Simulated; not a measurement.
## Si₃Ru₂ (Pbcn, No. 60)

Computed with r²SCAN (plane waves, PAW).

Run with plane-wave cutoff 560 eV, 4×4×6 k mesh (along the axes of the cell as run), Fermi–Dirac smearing 0.01 eV, no spin polarisation, scalar-relativistic PAW data made under PBE.

Cell: relaxed at this level.

For Si₃Ru₂ (Pbcn, No. 60), the band gap is 0.66 eV (on the SCF k mesh).

Note: the relaxation could not lower the start's symmetry, so the cell can be a saddle point above a distorted one.

Spin–orbit coupling is not included.

Static lattice: no zero-point or thermal effects.
